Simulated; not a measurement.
## PBE against r2SCAN: Mo, uniaxial strain ε_zz = −0.19 %

Base system: Mo in the bcc (W type) structure (space group Im-3m, No. 229; a = 3.1612 Å; relaxed with 0.1 eV smearing). Axes: x, y, z lie along the cube axes.

(Cell as relaxed with PBE.)

Levels (PAW, earlier PAW set): PBE (420 eV, no SOC); r2SCAN (500 eV, no spin-orbit coupling).

Each level relaxes its own structure.

```csv
base,PBE,r2SCAN
volume per atom,15.79 Å³,15.65 Å³
lattice parameter a,3.161 Å,3.151 Å
band gap,zero,zero
```

Now apply this change: uniaxial strain ε_zz = −0.19 %, all other strain components held at zero; the atoms relax in the strained cell.

```json
[
 {"quantity": "stress (xx, yy, zz, yz, xz, xy; compression positive)", "PBE": "(0.31, 0.31, 0.88, 0.0, 0.0, 0.0) GPa", "r2SCAN": "?"},
 {"quantity": "energy relative to the base (free energy F)", "PBE": "+0.1 meV/atom", "r2SCAN": "?"}
]
```

Task: Given the PBE results, estimate those of r2SCAN.

Result: 
- stress (xx, yy, zz, yz, xz, xy; compression positive), r2SCAN: (0.31, 0.31, 0.94, 0.0, 0.0, 0.0) GPa
- energy relative to the base (free energy F), r2SCAN: +0.1 meV/atom

r2SCAN gives the larger stress along the strained axis (0.94 against 0.88 GPa); the energies relative to the base agree to the digit shown. Neither level is exact; r2SCAN is the comparison here, not a measurement.

No phonon test of stability was made. All final runs are without spin polarisation.
